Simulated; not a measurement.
**Response to strain in MgSe**

The parent structure is MgSe in the rock salt structure (space group Fm-3m, No. 225; a = 5.508 Å). Axes: x, y, z lie along the cube axes.

Strains are applied to the cell and any free atomic positions relax.

Method: PBE (plane waves to 420 eV, PAW, scalar-relativistic without spin-orbit coupling).

Candidates:
(a) uniaxial strain ε_zz = +1.00 %
(b) uniaxial strain ε_zz = −1.00 %
(c) uniaxial strain ε_zz = +2.00 %

Base values:

| Quantity | Result |
|---|---|
| Band gap | 1.77 eV |

Q: Order them by band gap, lowest first.

A: (c) uniaxial strain ε_zz = +2.00 % (1.65 eV), (a) uniaxial strain ε_zz = +1.00 % (1.71 eV), (b) uniaxial strain ε_zz = −1.00 % (1.74 eV)

Whether these cells are dynamically stable was not tested.

The program is a code for electronic structure.
